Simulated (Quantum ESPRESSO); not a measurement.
**Effort and miss along a sweep of K_POINTS: SiRu (P2_13, 8 atoms in the cell)**

Cell: a = 4.7086 Å, b = 4.7086 Å, c = 4.7086 Å, α = 90.00°, β = 90.00°, γ = 90.00°.

Level of theory: PBE, GBRV 1.5 ultrasoft (PBE) pseudopotentials (plane waves; Quantum ESPRESSO 7.5).

Base settings: ecutwfc = 40 Ry; ecutrho = 320 Ry; occupations = smearing; smearing = gaussian; degauss = 0.00147 Ry; potentials = {Si: si_pbe_v1.uspp.F.UPF, Ru: ru_pbe_v1.2.uspp.F.UPF}; K_POINTS = automatic 7 7 7 0 0 0; conv_thr = 1e-09 Ry; mixing_beta = 0.7.

Misses are taken against the tightest run, automatic 14 14 14 0 0 0, which need not be fully converged itself. The energy is the free energy per atom.

The count of work is k-points × plane waves × bands × iterations; it is no time, and leaves out set-up, grids and terms that scale otherwise. Core times come from one kind of shared machine and are given to one figure; runs under 30 s give none.

The starting cell comes from a database of computed structures (which also holds hypothetical and non-ambient phases and stackings), without a prior relaxation at this level. Spin polarisation is off. In the base run, with a pressure of about 4 GPa the cell is away from its equilibrium volume at this level.

```tsv
K_POINTS	energy less reference (meV/atom)	pressure less reference (GPa)	largest difference in the force on any atom (eV/Å)	count of work / reference	core time / reference (rough)
automatic 1 1 1 0 0 0	504.89	6.42	0.770	0.0061	0.06
automatic 2 2 2 0 0 0	23.05	0.61	0.052	0.023	0.07
automatic 3 3 3 0 0 0	-6.17	-0.07	0.037	0.025	0.09
automatic 4 4 4 0 0 0	-0.64	0.00	0.007	0.062	0.1
automatic 5 5 5 0 0 0	-0.06	0.00	0.001	0.062	0.1
automatic 6 6 6 0 0 0	0.03	0.00	0.001	0.14	0.2
automatic 7 7 7 0 0 0	0.00	0.00	0.000	0.14	0.2
automatic 8 8 8 0 0 0	0.00	0.00	0.000	0.26	0.3
automatic 9 9 9 0 0 0	0.00	0.00	0.000	0.26	0.3
automatic 11 11 11 0 0 0	0.00	0.00	0.000	0.43	0.5
automatic 14 14 14 0 0 0	0.00	0.00	0.000	1.0	1
```

Coarsest setting among those run that, with all tighter ones, holds the energy within 20 meV/atom of the reference: automatic 3 3 3 0 0 0, off by 6.2 meV/atom; it needs 0.025 of the reference's count of work and about 0.09 of the reference's time.

Coarsest setting among those run that, with all tighter ones, holds the energy within 2 meV/atom of the reference: automatic 4 4 4 0 0 0, off by 0.64 meV/atom; it needs 0.062 of the reference's count of work and about 0.1 of the reference's time.
